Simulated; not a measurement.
# One structure in several materials: (110) film, 6 layers, bare, biaxial strain +1.5 %

Calculation: PBE (plane waves to 420 eV, PAW).

Model cells with vacuum, each cut from its own PBE crystal and relaxed in the symmetry of the start; in-plane lattice held, smallest surface cell. Spin was allowed only where a name says so.

No spin-orbit coupling.

```
material         gap (eV)
---------------  --------
PbS (rock salt)      1.17
MgO (rock salt)      2.04
KCl (rock salt)         ?
SrO (rock salt)      1.81
CaO (rock salt)         ?
```

### Question
Fill in the missing entries.

### Answer

- KCl (rock salt), gap (eV): 4.30
- CaO (rock salt), gap (eV): 2.26
